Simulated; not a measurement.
Consider this model of molten In$_{24}$O$_{37}$Zn. The frame is taken from the liquid, at a set temperature of 2400 K (mean kinetic temperature of the stretch 2304 K), run with the CHGNet potential and a short-range wall. O atoms were pushed apart under 1.9 Å during the dynamics, to hinder bonds among them. The volume is set by the preparation, not predicted. It is a model cell: composition and starting density were chosen by hand, and all elements were melted together. Levels lie close to the Fermi energy in this frame, and no moments were tried. The stretch lasted under a few ps.

```xyz
62
Lattice="9.5676 0.0000 0.0000 0.0000 9.5676 0.0000 0.0000 0.0000 9.5676" Properties=species:S:1:pos:R:3 pbc="T T T"
In     1.8298     0.5660     6.2662
In     8.2533     1.8968     1.2501
In     9.0527     2.8438     7.1334
In     8.1353     8.1393     1.2906
In     2.2219     6.2722     4.2874
In     5.7013     4.9855     3.1474
In     0.5250     4.8859     2.2528
In     0.9273     0.9824     9.1344
In     4.2994     9.1496     7.6023
In     1.8309     9.2799     2.0951
In     4.6258     0.4583     0.8331
In     6.3069     1.4149     4.9838
In     7.3742     4.9240     9.5470
In     1.8301     4.5189     7.8178
In     3.2724     3.4841     1.1085
In     3.9021     6.5150     9.2062
In     8.5166     5.5425     5.4331
In     5.5475     2.8467     8.3339
In     9.3320     8.4512     4.4204
In     7.4237     9.0181     7.7832
In     0.2631     2.4561     3.9348
In     5.6564     8.2098     3.5779
In     4.8497     5.6498     5.9163
In     0.3835     7.2601     8.1562
O      4.4963     0.3190     5.2956
O      9.3699     0.7966     7.3007
O      7.8657     4.2594     1.7544
O      3.7958     4.3799     8.5075
O      6.2079     8.1975     9.4609
O      6.0941     0.8025     2.4582
O      8.2058     7.4957     6.9788
O      2.9328     5.0729     5.9533
O      8.8353     0.5791     2.6573
O      0.1459     8.9459     0.3830
O      6.5684     5.5944     4.9161
O      2.2138     8.3951     7.1010
O      3.1481     0.8526     8.7107
O      0.4546     6.7704     5.5035
O      4.8429     4.9709     1.2063
O      1.0037     2.9450     8.8340
O      6.5069     7.1129     2.2260
O      8.9274     6.5012     0.2437
O      1.5667     9.4953     4.4824
O      0.7552     7.4079     2.7508
O      2.3129     4.1638     2.9469
O      8.0330     2.6728     5.2462
O      4.5732     3.0187     4.3422
O      6.0187     0.7878     7.2391
O      9.2366     4.9071     7.4406
O      2.1101     5.8943     9.2696
O      5.1508     2.4455     0.4853
O      2.6990     1.6214     1.9337
O      7.8427     2.8833     8.9384
O      6.4181     4.5965     7.5220
O      4.2940     6.5450     4.1796
O      0.3324     4.9524     4.1903
O      3.3441     8.1064     1.1292
O      1.3275     2.6072     5.7840
O      4.8479     7.2816     7.4586
O      0.2796     2.7937     1.8188
O      7.2320     8.8653     4.5806
Zn     3.2894     1.8933     4.8134
```

Level of theory: PBE, scalar-relativistic without spin-orbit coupling (plane waves to 420 eV, PAW). Sampling: the zone centre alone; Fermi-Dirac width 0.1 eV; no spin polarisation. One k-point is coarse where levels lie close to the Fermi energy, as here: forces can move by some tenths of an eV/Å on a denser mesh.

Task: What static pressure (without the ions' kinetic part) does the frame have on this sampling and cutoff?

Result: 6.60 GPa

Task: Give the DFT forces beside those of the CHGNet potential, and the mean absolute difference of the components.

Result: 
```tsv
atom	Fx	Fy	Fz	Fx CHGNet	Fy CHGNet	Fz CHGNet
In1	-1.10	0.94	3.05	-0.83	1.05	2.78
In2	-4.62	0.82	-0.99	-4.35	0.63	-0.59
In3	-1.23	0.33	0.30	-1.00	0.46	0.37
In4	-2.56	-1.25	1.59	-2.58	-0.97	1.54
In5	-0.73	-1.03	0.44	-1.34	-1.12	0.26
In6	-0.02	-0.43	-2.26	0.08	-0.46	-2.35
In7	-1.80	1.40	-4.34	-1.82	0.95	-3.93
In8	2.53	1.13	-0.79	2.18	1.37	-0.63
In9	-0.79	0.30	-2.01	-1.04	0.50	-1.95
In10	-0.43	-1.37	0.84	-0.29	-1.13	0.87
In11	0.07	-0.90	1.86	-0.10	-0.91	1.68
In12	-0.12	0.23	-1.05	-0.56	0.15	-1.19
In13	-0.04	1.63	-2.42	-0.22	1.43	-2.14
In14	0.65	-0.41	-2.57	0.53	-0.32	-2.14
In15	0.54	0.41	0.16	0.46	0.45	0.30
In16	3.83	0.73	1.38	3.65	0.87	1.18
In17	-3.24	-1.14	2.87	-2.91	-0.78	2.84
In18	1.37	1.95	-5.95	1.15	1.98	-5.61
In19	-1.52	0.13	-0.37	-1.52	0.13	-0.26
In20	-0.96	1.23	0.95	-0.85	1.07	1.18
In21	-0.24	0.01	0.02	-0.31	0.26	-0.50
In22	-2.32	1.44	0.64	-1.90	1.84	0.35
In23	0.35	-0.60	4.57	0.21	-0.74	4.20
In24	1.44	-0.71	-0.47	1.49	-0.63	-0.36
O25	-1.24	-0.37	-0.31	-0.79	-0.56	-0.44
O26	-0.27	-1.52	0.20	-0.38	-1.66	0.20
O27	-0.51	-0.18	2.64	-0.53	0.02	2.54
O28	0.88	-1.81	0.17	0.92	-1.80	0.03
O29	0.83	2.03	-0.12	0.78	2.19	-0.12
O30	-0.55	-0.91	0.09	-0.44	-0.90	-0.12
O31	1.19	-1.47	-0.55	1.06	-1.57	-0.84
O32	-1.41	-0.02	0.50	-1.16	0.12	0.36
O33	1.08	-1.55	1.11	1.35	-1.61	1.02
O34	1.38	0.23	-1.01	1.61	-0.20	-0.82
O35	1.31	-0.17	-1.07	1.00	-0.07	-1.06
O36	-0.58	-1.53	1.37	-0.43	-1.57	1.40
O37	-0.21	0.67	0.09	0.08	0.45	0.56
O38	2.72	3.58	0.69	2.82	3.31	0.85
O39	0.41	0.71	0.60	0.58	0.75	0.71
O40	0.44	0.04	0.07	0.28	0.07	-0.18
O41	1.54	-1.45	-0.86	1.11	-1.77	-0.28
O42	-0.99	-1.33	0.43	-0.61	-1.19	0.31
O43	-0.48	-0.17	-3.87	-0.27	-0.11	-3.82
O44	0.38	0.09	0.25	0.32	0.21	0.08
O45	1.27	0.85	-0.78	1.15	1.07	-0.65
O46	0.04	-0.29	-0.59	-0.13	-0.35	-0.61
O47	3.10	1.52	-0.37	3.41	1.49	-0.26
O48	0.22	2.08	0.42	0.53	2.09	0.44
O49	0.62	0.41	-0.77	0.72	0.36	-0.65
O50	-4.68	0.96	0.75	-4.78	1.22	0.81
O51	-1.30	-1.85	5.09	-1.25	-1.63	4.69
O52	0.39	-1.73	-0.09	0.61	-1.96	-0.17
O53	-0.74	-1.71	0.37	-0.99	-1.47	0.24
O54	-0.53	0.04	0.39	-0.43	0.08	0.42
O55	-0.17	1.69	-2.07	0.07	1.32	-1.73
O56	0.07	-2.75	-0.04	0.24	-2.61	-0.31
O57	0.93	1.41	0.18	0.76	1.46	0.04
O58	1.02	-0.72	-0.48	0.86	-0.65	-0.62
O59	0.27	-2.23	-0.35	0.46	-2.35	-0.69
O60	2.95	1.16	1.69	2.45	0.84	1.47
O61	1.55	1.05	1.83	1.41	0.86	1.88
Zn62	0.05	0.39	-1.06	-0.50	0.05	-0.61
```
(forces in eV/Å)
Mean absolute difference 0.181 eV/Å against an r.m.s. DFT component of 1.55 eV/Å.
